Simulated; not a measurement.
zinc blende GaAs, (111) cell, strained to AlP (held in plane at the lattice of AlP): strain -4.13 and -4.13 % in plane, +1.82 % along the normal after relaxing.

```
CELL_PARAMETERS angstrom
      3.89495     0.00000     0.00000
     -1.94747     3.37312     0.00000
      0.00000     0.00000    10.13242
ATOMIC_POSITIONS crystal
  Ga 0.00000 0.00000 0.00280
  As 0.00000 0.00000 0.24720
  Ga 0.33333 0.66667 0.33614
  As 0.33333 0.66667 0.58053
  Ga 0.66667 0.33333 0.66947
  As 0.66667 0.33333 0.91386
```

Levels used, each named beside its values: PBE (plane waves to 420 eV, PAW); r2SCAN (plane waves to 500 eV, PAW); PBE with spin-orbit coupling (plane waves to 420 eV, PAW); HSE06 (plane waves to 420 eV, PAW); HSE06 with spin-orbit coupling (plane waves to 420 eV, PAW). Geometries and values that name no level are of the first. Values not marked SOC have no spin–orbit coupling; PBE gaps are too small against experiment. Its k-point mesh 9×9×3, Fermi–Dirac width 0.01 eV. HSE06 ran on meshes of its own (6×6×2); its edges and gaps are taken over the mesh and over extra points off it, mostly where PBE has its edges.

All levels ran on one geometry.

```
level       mesh    gap (eV)  valence edge over the mean potential (eV)  conduction edge (eV)
---------  -----  ----------  -----------------------------------------  --------------------
PBE        9×9×3        0.34                                       2.25                  2.59
r2SCAN     9×9×3        0.81                                       2.01                  2.82
HSE06      6×6×2  (withheld)                                 (withheld)            (withheld)
PBE+SOC    9×9×3        0.23                                       2.36                  2.59
HSE06+SOC  6×6×2  (withheld)                                 (withheld)            (withheld)
```

Q: Some entries are withheld; supply them.

A: 
- HSE06, gap (eV): 1.20
- HSE06, valence edge over the mean potential (eV): 1.85
- HSE06, conduction edge (eV): 3.06
- HSE06+SOC, gap (eV): 1.08
- HSE06+SOC, valence edge over the mean potential (eV): 1.98
- HSE06+SOC, conduction edge (eV): 3.06
